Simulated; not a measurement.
The parent structure is Ir in the fcc (Cu type) structure (space group Fm-3m, No. 225; relaxed with 0.1 eV smearing).

```xyz
1
Lattice="0.0000 1.9358 1.9358 1.9358 0.0000 1.9358 1.9358 1.9358 0.0000" Properties=species:S:1:pos:R:3 pbc="T T T"
Ir     0.0000     0.0000     0.0000
```

Cartesian axes are those of the cell as printed.

Computed with PBE, spin-orbit coupling left out.

Perturbation: tensile biaxial strain of 1.67 % in the plane normal to [111], as in epitaxy on a mismatched substrate; the out-of-plane cell vector and the atoms relax.

### Question
Estimate the effect on the in-plane stress and ratio −ε⊥/ε∥.

### Answer
The mean in-plane stress (compression positive) comes out as -11.6 GPa; the ratio −ε⊥/ε∥ is 0.50.

No phonon test of stability was made. The final runs are not spin-polarised.
